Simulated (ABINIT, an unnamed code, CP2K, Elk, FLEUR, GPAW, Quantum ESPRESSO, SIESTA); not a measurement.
## One structure in several programs: NaBr (Fm-3m, 2 atoms in the cell)

Self-consistent single point.

```
NaBr
1.0
    0.00000     2.96450     2.96450
    2.96450     0.00000     2.96450
    2.96450     2.96450     0.00000
Na Br
1 1
Direct
  0.00000   0.00000   0.00000
  0.50000   0.50000   0.50000
```

All programs got the same cell, k-point mesh and kind of occupations (in the unnamed code's words: kpoints.mp_grid.grid = 5 5 5; scf.occupations.method = fermi_dirac; scf.occupations.width = 0.0007 Ry); potentials, basis and cutoffs are each program's usual ones.

| code | model | pressure (GPa) | gap on the mesh (eV) | k-points | cutoff |
|---|---|---|---|---|---|
| unnamed code | PBE, default PAW files | 1.17 | 4.221 | 10 | default |
| Elk | PBE, all-electron FP-LAPW, Elk's shipped species files, LAPW+lo basis | – | 4.196 | 10 | rgkmax 8 |
| FLEUR | PBE, all-electron FLAPW (FLEUR), scalar-relativistic valence | – | 4.368 | 10 | Kmax 3.9 1/bohr |
| GPAW | PBE, GPAW PAW datasets PBE (gpaw-data 1.0.1) | 1.19 | 4.232 | 10 | 850 eV |
| Quantum ESPRESSO | PBE, PseudoDojo standard norm-conserving (PBE) pseudopotentials | 1.19 | 4.222 | 10 | 90 Ry |
| CP2K | PBE, GPW, DZVP-MOLOPT-SR-GTH basis, GTH-PBE potentials (GTH_POTENTIALS) | 1.45 | 4.223 | 63 | grid 950 Ry |
| SIESTA | GGA PBE, numerical atomic orbitals DZP, PseudoDojo PBE standard norm-conserving potentials (rewritten from UPF to PSML) | 1.04 | 4.324 | 63 | grid 350 Ry |
| ABINIT | PBE, PAW (JTH v2.0 PBE PAW) | 1.07 | 4.213 | 10 | 816 eV |

A dash marks a value that a program does not give, or that is left out as unsure.

Gaps are read on the mesh.

The spread over the programs that give each value: pressure within 0.41 GPa; gap on the mesh within 0.172 eV.

The starting cell comes from a database of computed structures (which also holds hypothetical and non-ambient phases and stackings), without a prior relaxation at this level. Its lattice was rescaled by a random factor within 2.5 % of one.

Problem. Why do the programs differ, and what cannot be compared?

Solution. Differences of this kind can come from the potentials, where these differ, and from what each basis and cutoff leave unconverged. The valence holds different numbers of electrons (unnamed code 16, FLEUR 16, GPAW 14, Quantum ESPRESSO 16, CP2K 16, SIESTA 16, ABINIT 16). The zero of total energies and Fermi levels follows the potentials and each program's conventions, so they are not compared here. CP2K and SIESTA use small atom-centred bases, whose incompleteness enters pressures, forces and empty levels differently from a plane-wave cutoff. Elk and FLEUR treat all electrons, but the usual bases taken here (sphere radii, linearisation, local orbitals, empty states) were not tested for convergence, so the values are no reference for the others. The unnamed code's pressure is given at a fixed set of plane waves, as the other plane-wave codes print theirs. The unnamed code's smearing width was typed in Ry to four decimals, so it matches the others to a few per cent. The programs reduce the same mesh by symmetry to different extents, which changes the work and not the result. In the gap, FLEUR (by 0.147) lies more than 0.12 eV from the median of the plane-wave programs.

Keys are those of the unnamed code.
